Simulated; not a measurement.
Structure of molten In$_{9}$Ga$_{9}$Zn$_{9}$O$_{36}$H (periodic cell): The frame is taken from the liquid, at a set temperature of 2300 K (mean kinetic temperature of the stretch 2458 K), run with the CHGNet potential and a short-range wall. O atoms were pushed apart under 1.9 Å during the dynamics, to hinder bonds among them. The volume is set by the preparation, not predicted. It is a model cell: composition and starting density were chosen by hand, and all elements were melted together. Formal charges leave 1 electron over. Levels lie close to the Fermi energy in this frame, and no moments were tried. The stretch lasted under a few ps.

```xyz
64
Lattice="9.2839 0.0000 0.0000 0.0000 9.2839 0.0000 0.0000 0.0000 9.2839" Properties=species:S:1:pos:R:3 pbc="T T T"
In     3.6926     8.9539     0.2402
In     6.9255     3.7341     6.3731
In     8.5847     7.9966     4.5008
In     2.9170     7.9796     7.1074
In     1.5141     4.5893     7.5411
In     7.9784     5.2571     9.1175
In     3.8013     2.1201     3.3180
In     2.9727     8.3147     3.4645
In     4.9486     3.5267     9.2308
Ga     0.9411     0.7791     2.3844
Ga     0.7106     1.0620     5.6674
Ga     6.2814     7.2983     2.2595
Ga     5.2948     6.4941     8.3354
Ga     5.8108     4.4208     3.3792
Ga     4.1244     2.4326     6.3093
Ga     7.0574     1.3269     4.2776
Ga     1.1377     4.4995     3.2008
Ga     5.6207     7.5882     5.0286
Zn     1.6529     1.9160     7.7143
Zn     8.6695     1.8307     8.6480
Zn     2.5489     4.4708     1.1743
Zn     0.8465     6.8687     1.7354
Zn     6.8818     0.7639     0.9401
Zn     3.5540     4.8395     5.0131
Zn     8.3517     3.3744     2.2779
Zn     8.2415     7.8634     7.8427
Zn     6.0612     0.0069     7.4234
O      4.4935     8.4535     2.2652
O      5.8296     6.2392     3.7936
O      1.8936     0.9502     3.8910
O      9.2123     5.0745     1.8593
O      3.1924     0.9356     7.5555
O      2.3552     5.7288     2.7113
O      0.3657     4.7104     4.8062
O      2.5399     5.8850     6.1294
O      6.0295     1.7682     2.9415
O      8.0229     7.0360     6.2441
O      0.2575     6.5155     8.7125
O      5.8074     1.8165     5.5875
O      4.1607     5.3418     9.2607
O      8.8504     1.7558     1.4227
O      7.0683     8.9764     2.5624
O      9.2100     2.4766     6.8524
O      7.7099     0.3056     8.4135
O      8.7817     0.7562     4.2797
O      6.7338     5.7390     7.3785
O      4.8309     7.8440     7.6440
O      0.5909     8.2598     2.7022
O      1.1039     8.1828     5.4109
O      4.7850     4.0685     6.7074
O      1.8000     8.4026     8.8400
O      1.6183     3.1934     9.0989
O      2.5461     3.3694     6.1634
O      7.1277     3.2683     8.6442
O      5.3251     1.0399     8.8130
O      6.5842     3.8795     1.7683
O      4.0613     4.0930     3.2309
O      3.9714     7.3126     5.2527
O      6.8579     8.9695     5.4179
O      1.8793     2.9370     3.0149
O      6.4858     6.8778     0.5623
O      7.4392     3.3251     4.2215
O      3.2551     1.0322     1.7430
H      0.8432     5.2743     5.3578
```

Level of theory: PBE, scalar-relativistic without spin-orbit coupling (plane waves to 420 eV, PAW). Sampling: the zone centre alone; Fermi-Dirac width 0.1 eV; no spin polarisation, though the count of electrons is odd. One k-point is coarse where levels lie close to the Fermi energy, as here: forces can move by some tenths of an eV/Å on a denser mesh.

Task: What static pressure (without the ions' kinetic part) does the frame have on this sampling and cutoff?

Result: 110.8 kbar

Task: List the forces that the calculation returns.

Result: 
| atom | Fx | Fy | Fz |
|---|---|---|---|
| In1 | 0.63 | 2.49 | 2.10 |
| In2 | 0.36 | -0.06 | 0.12 |
| In3 | 0.10 | -1.50 | -0.61 |
| In4 | -5.00 | -1.11 | -3.75 |
| In5 | 0.14 | 2.49 | -1.00 |
| In6 | -0.81 | -0.88 | 1.32 |
| In7 | 0.49 | -1.97 | -0.26 |
| In8 | -2.30 | -1.14 | 2.27 |
| In9 | 2.81 | -2.93 | -0.01 |
| Ga10 | -1.29 | 2.48 | -1.59 |
| Ga11 | 0.42 | -0.90 | -2.46 |
| Ga12 | -1.51 | 2.34 | 0.40 |
| Ga13 | 3.36 | -8.29 | 4.05 |
| Ga14 | 3.23 | -1.76 | -1.05 |
| Ga15 | 0.20 | -2.19 | 0.93 |
| Ga16 | -0.28 | -0.09 | 0.29 |
| Ga17 | -1.06 | 0.57 | 2.24 |
| Ga18 | 3.76 | 1.41 | 0.87 |
| Zn19 | 0.98 | -0.66 | 0.46 |
| Zn20 | -0.06 | 1.83 | 0.86 |
| Zn21 | 0.31 | -0.28 | -0.17 |
| Zn22 | 0.34 | -3.06 | -3.28 |
| Zn23 | -0.72 | 0.14 | 1.02 |
| Zn24 | -0.32 | 0.14 | 0.11 |
| Zn25 | -0.95 | -0.58 | 0.39 |
| Zn26 | 1.77 | -0.05 | 0.69 |
| Zn27 | 0.92 | 1.75 | -1.68 |
| O28 | 2.42 | -2.81 | -1.21 |
| O29 | 1.50 | -0.04 | -0.96 |
| O30 | 2.91 | -1.58 | 4.10 |
| O31 | -0.71 | 0.20 | -0.77 |
| O32 | 0.87 | 0.16 | -2.33 |
| O33 | 0.63 | 2.74 | -1.42 |
| O34 | -2.39 | -1.18 | -0.64 |
| O35 | -2.20 | 0.50 | 3.16 |
| O36 | -3.19 | 0.20 | -2.41 |
| O37 | 0.26 | -1.08 | -1.49 |
| O38 | 0.06 | -1.00 | 0.24 |
| O39 | -2.30 | 1.12 | 2.51 |
| O40 | -1.65 | 0.80 | 0.35 |
| O41 | 0.72 | -1.17 | -0.35 |
| O42 | 0.74 | -2.44 | 0.30 |
| O43 | 0.30 | -0.72 | -0.51 |
| O44 | 0.36 | -2.24 | -0.15 |
| O45 | 0.51 | 2.10 | 0.15 |
| O46 | -0.60 | -0.94 | 0.66 |
| O47 | -1.05 | 6.11 | -2.42 |
| O48 | 0.33 | 1.67 | 0.76 |
| O49 | 2.15 | 2.01 | 2.10 |
| O50 | 1.89 | 0.67 | 0.49 |
| O51 | 0.98 | -0.15 | 0.48 |
| O52 | 0.41 | 1.77 | 0.82 |
| O53 | -0.85 | -2.46 | -1.03 |
| O54 | 0.55 | 0.66 | -1.33 |
| O55 | -0.60 | 1.13 | 2.42 |
| O56 | -1.59 | 1.96 | -1.09 |
| O57 | 0.72 | 1.36 | 1.37 |
| O58 | -2.44 | 1.70 | -1.00 |
| O59 | -2.42 | -1.08 | 0.01 |
| O60 | -0.93 | 0.38 | -2.15 |
| O61 | 0.67 | -0.77 | -1.57 |
| O62 | -0.69 | 1.61 | 1.12 |
| O63 | -2.62 | 0.31 | -1.75 |
| H64 | 1.73 | 2.33 | 1.26 |
(forces in eV/Å)
